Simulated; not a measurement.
## The (111) surface of fcc Rh in its 1x1 cell, outermost plane spacing 2.21 Å in the ideal cut

These are PBE (plane waves to 420 eV, PAW) values and carry that method's errors.

Set-up: 7 atoms, 13.3 Å thick at the start; mesh 16x16x1; 0.1 eV smearing; dipole correction on; all atoms relaxed; start symmetry kept, larger cells not searched; no spin, no spin-orbit, no U.

```json
{
 "surface energy (mean of both faces)": "2.06 J/m^2",
 "surface_energy_before_relaxation": "2.08 J/m²",
 "work_function_of_the_top_face": "5.15 eV",
 "energy_released_by_relaxation": "0.016 eV",
 "cost": "around 50 core-seconds (rough)"
}
```
